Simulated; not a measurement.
Take CdS in the wurtzite structure (space group P6_3mc, No. 186) as the base.

```xyz
4
Lattice="4.1636 0.0000 0.0000 -2.0818 3.6057 0.0000 0.0000 0.0000 6.7672" Properties=species:S:1:pos:R:3 pbc="T T T"
Cd     2.0818     1.2019     0.0067
Cd     0.0000     2.4038     3.3903
S      2.0818     1.2019     4.2242
S      0.0000     2.4038     0.8406
```

The other end (x = 1) is ZnS in the wurtzite structure (space group P6_3mc, No. 186): 19.59 Å³/atom, gap 2.78 eV.

Calculations: r2SCAN, scalar-relativistic without spin-orbit coupling.

Zn replaces a fraction x of Cd; each row is one arrangement (x, atoms in the cell, starting space group or random), fully relaxed.

One change was made to it. Results:

The band gap goes up by 0.50 eV (1.63 eV → 2.13 eV); the mixing energy amounts to +26 meV/atom; the valence-band top at Γ (three highest levels, from the VBM) becomes 0.00, -0.04, -0.18 eV (base: 0.00, 0.00, -0.04 eV); the volume per atom falls by 3.98 Å³ to 21.42 Å³.

Task: What was done to the base?
A) x(Zn) = 0.5, 12 atoms, Cm (arrangement A)
B) x(Zn) = 0.75, 8 atoms, P3m1
C) x(Zn) = 0.5, 12 atoms, Cm (arrangement B)
D) x(Zn) = 0.333, 12 atoms, P31m
E) x(Zn) = 0.667, 12 atoms, Cm (arrangement B)

Result: E, x(Zn) = 0.667, 12 atoms, Cm (arrangement B). For comparison, the valence-band top at Γ in the other runs: x(Zn) = 0.5, 12 atoms, Cm (arrangement B) gives 0.00, -0.06, -0.14 eV; x(Zn) = 0.75, 8 atoms, P3m1 gives 0.00, 0.00, -0.31 eV; x(Zn) = 0.333, 12 atoms, P31m gives 0.00, 0.00, -0.14 eV; x(Zn) = 0.5, 12 atoms, Cm (arrangement A) gives 0.00, -0.06, -0.13 eV.

Each cell is one ordered arrangement of few atoms, which overstates ordering effects compared with a random alloy. Whether these cells are dynamically stable was not tested.
